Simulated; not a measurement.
Starting structure for a constructed model of the (100) surface of silicon, top plane replaced by As dimers, 2x1 (bottom of the slab: monofluoride dimers).

```
CELL_PARAMETERS angstrom
      7.73575     0.00000     0.00000
      0.00000     3.86787     0.00000
      0.00000     0.00000    27.50000
ATOMIC_POSITIONS crystal
  Si 0.34358 0.00000 0.35294
  Si 0.65642 0.00000 0.35294
  Si 0.25000 0.50000 0.40266
  Si 0.75000 0.50000 0.40266
  Si 0.00000 0.50000 0.45239
  Si 0.50000 0.50000 0.45239
  Si 0.00000 0.00000 0.50212
  Si 0.50000 0.00000 0.50212
  Si 0.25000 0.00000 0.55185
  Si 0.75000 0.00000 0.55185
  Si 0.25000 0.50000 0.60157
  Si 0.75000 0.50000 0.60157
  Si 0.00000 0.50000 0.65130
  Si 0.50000 0.50000 0.65130
  As 0.09002 0.00000 0.70472
  As 0.40998 0.00000 0.68072
  F  0.27184 0.00000 0.29528
  F  0.72816 0.00000 0.29528
```

The numbers are results of PBE (plane waves to 420 eV, PAW), not measurements.

Model: 18-atom slab, 11.3 Å thick at the start with caps and adatoms (thin: gaps and levels are the slab's own), 4x7x1 mesh, Fermi-Dirac 0.025 eV, dipole correction, 4 atoms held, the rest relaxed; symmetry of the start imposed; no spin, no spin-orbit, no U. Held atoms (counted from 1): 3, 4, 5, 6.

**Question.** Which atoms move most when this structure relaxes, how far, and what energy is gained?

**Answer.** the energy falls by 1.79 eV. It is one candidate, not shown to be the stable structure of the face. Moves over a fifth of the largest (Å, atoms counted from 1):

```
atom     Δx    Δy     Δz
----  -----  ----  -----
As16   0.06  0.00   0.61
F17    0.02  0.00   0.24
F18   -0.04  0.00   0.22
Si1   -0.02  0.00   0.19
Si2    0.03  0.00   0.18
Si11  -0.01  0.00  -0.17
Si13   0.17  0.00  -0.01
Si14  -0.17  0.00  -0.03
Si12   0.00  0.00   0.16
```

Path of the relaxation:

```
step  E − E_final (eV)  largest force component (eV/Å)
----  ----------------  ------------------------------
1                1.790                           2.894
2                0.754                           2.393
3                0.201                           0.883
4                0.008                           0.153
5                0.002                           0.064
6                0.000                           0.028
7                0.000                           0.014
```
